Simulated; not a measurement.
Sc on the 1x1 (100) surface of rock-salt ZrN (cut with top plane N + Zr), one in a 2x2 cell, started at the site 'bridge N-Zr (span 2.3 Å)'

Method: PBE (plane waves to 420 eV, PAW).

Slab: 33 atoms, 7.0 Å thick at the start under the adsorbate (thin: gaps and levels are the slab's own); k 5x5x1, smearing 0.1 eV, dipole-corrected; 16 atoms held, the rest relaxed; symmetry of the start imposed; no spin, no spin-orbit, no U, no dispersion correction. At the end it is bonded to N + 4 Zr. In PBE it is, or lies within 0.03 eV of, the lowest of the starts that converged.

```
Item                                                                                                                                             Result
--------------------------------------------------------------------------------------  ---------------------------------------------------------------
adsorption energy against an atom of hcp Sc                                                                                               30.2 kcal/mol
work function of the top face                                                                                                                   2.56 eV
change of the work function                                                                                                                     0.36 eV
change of the step from the bottom to the top vacuum level, against the clean slab                                                              0.33 eV
energy released by relaxation                                                                                                                   1.97 eV
height of the binding atom over the mean of the host atoms within 0.3 Å of the top one                                                          2.134 Å
nearest host atoms of the binding atom                                                                          N at 2.06 Å, Zr at 3.17 Å, Zr at 3.17 Å
largest move of a host atom                                                                                                                      0.13 Å
note                                                                                    in the relaxation the adsorbate left its starting site by 1.1 Å
cost                                                                                                                            roughly 40 core-minutes
```

A negative adsorption energy means that the adsorbate is more stable on the surface than in its reference.
